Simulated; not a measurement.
Defect migration in SiRu (Pm-3m): Ru vacancy, neutral cell. The step: one Ru atom jumps into the vacancy from a nearby Ru site; the atom moves 2.91 Å along (0.00, 0.00, -0.99) of the unit cell; the moving atom starts with neighbours 4 Ru at 2.93, Ru at 2.96; 4 Si at 2.50, 4 Si at 2.57 Å and ends with 4 Ru at 2.93, Ru at 2.96; 4 Si at 2.50, 4 Si at 2.57 Å. DFT values are from the program (plane-wave PAW, 420 eV unless said) in a cell of 54 host sites, spin-restricted, static, with no finite-size correction. The host's phase is taken as given; its stability against other phases was not computed. Forms of the defect that were not tried may lie lower. The DFT barriers are not converged with the k-point mesh: going from 2×2×2 to 3×3×3 moves the PBE barrier by more than the change of functional does. For the PBE band: the saddle point's order was not checked, and it lies on a symmetry element of the cell, where a band can be held.

| Level | Forward barrier (eV) | Cost of the band or of the saddle's single point |
|---|---|---|
| CHGNet universal potential (has no charge state), its own band | 0.76 | - |
| PBE, a 2×2×2 k-point mesh shifted by half a step, band relaxed | 3.08 | very roughly 60 core-minutes |
| PBE, a 3×3×3 k-point mesh shifted by half a step, same geometries | 3.61 | roughly 6 core-minutes |
| r2SCAN at 500 eV, a 2×2×2 k-point mesh shifted by half a step, same geometries | 3.31 | very roughly 6 core-minutes |

The program is a first-principles code.
